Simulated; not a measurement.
The reference is YN in the rock salt structure (space group Fm-3m, No. 225; a = 4.9058 Å). Axes: x, y, z lie along the cube axes.

Computed with an electronic-structure code, PBE, PAW, cutoff 420 eV, without spin-orbit coupling.

Now apply this change: the cell is compressed by 0.50 % along z with no lateral relaxation; the atoms relax in the strained cell.

Problem. Predict the stress tensor and what it implies for the stiffness.

Solution. Stress of the strained cell less that of the base (GPa, compression positive):
```
   0.42    0.00    0.00
   0.00    0.42    0.00
   0.00    0.00    1.62
```

Then −Δσ_ii/ε with ε = -0.0050 gives relaxed-ion elastic constants: C33 ≈ 323 GPa, C13 ≈ 83 GPa and C23 ≈ 83 GPa.

Stability against distortions was not tested.
